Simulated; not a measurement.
Base system: TlCl in the CsCl type structure (space group Pm-3m, No. 221; a = 3.769 Å). Axes: x, y, z lie along the cube axes.

All numbers come from PBEsol/PAW, scalar-relativistic without spin-orbit coupling.

Base values:

| Quantity | Result |
|---|---|
| Shortest interatomic distance | 3.264 Å |
| Band gap | 1.79 eV |

Perturbation: the cell is compressed by 1.50 % along z with no lateral relaxation, atoms relaxed at fixed cell.

Q: What does the calculation give for the shortest interatomic distance and band gap after the change?

A: The shortest interatomic distance decreases by 0.016 Å, from 3.264 Å to 3.248 Å; the band gap decreases by 0.118 eV, from 1.79 eV to 1.68 eV.

Spin-orbit coupling, missing from the scalar runs, can matter with Tl. The cells carry an imposed strain or load. No phonon test of stability was made.
